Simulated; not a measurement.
MgB2 (0 0 1) on 6H silicon carbide (0 0 1) (film strained to the substrate, faces as cut)

A periodic stack without vacuum, MgB2 (0 0 1) on 6H silicon carbide (0 0 1) (film strained to the substrate, faces as cut): substrate slab Si6C6, film Mg2B6, surface cells [[0, -1], [1, 0]] and [[0, 1], [-1, 0]], film strained by +0.6 and +0.6 %, faces C/Si and B/B as cut (like faces can put a slab off its formula).

The start was prepared with a machine-learned potential, and the result is one local minimum, with the in-plane cell held and forces under 0.04 eV/Å; the film can end far from its bulk form.

All values below come from PBE (plane waves to 420 eV, PAW). Scalar-relativistic, without spin–orbit coupling; the runs are not spin-polarised; PBE gaps are too small against experiment. Its k-point mesh 12×12×1, Fermi–Dirac width 0.05 eV.

interface area: 8.3 Å²
period: 23.84 Å
gaps between the outermost planes at the two interfaces: 2.06 and 1.54 Å
B–Si contacts across the interfaces within 1.22 times the sum of covalent radii: 2, mean 2.21 Å
B–C contacts across the interfaces within 1.22 times the sum of covalent radii: 2, mean 1.76 Å

```xyz
20
Lattice="3.0954 -0.0019 -0.0120 1.5482 2.6776 0.1313 -0.7298 1.8726 23.9713" Properties=species:S:1:pos:R:3 pbc="T T T"
Si     1.3766     3.1962     4.0974
Si     1.4027     2.8038    11.6816
Si     2.9329     2.1715     6.5755
Si     1.4127     0.8876    14.1339
Si     2.9471     2.4515     1.5154
Si     1.3938     1.1489     9.0604
C      1.3832     3.0983     5.9900
C      1.4099     2.7064    13.5731
C      2.9395     2.0738     8.4617
C      1.3823     1.5834     0.8494
C      2.9205     2.3347     3.4024
C      1.4004     1.0515    10.9469
Mg     1.4055     2.4655    18.0027
B      2.9507     3.4481    16.3257
B      1.3979     4.3382    16.3929
Mg     1.4214     2.2885    21.4785
B      2.9506     3.2610    19.8083
B      1.4196     4.1656    19.8435
B      3.0140     3.1136    23.2501
B      1.3929     3.9651    23.3003
```
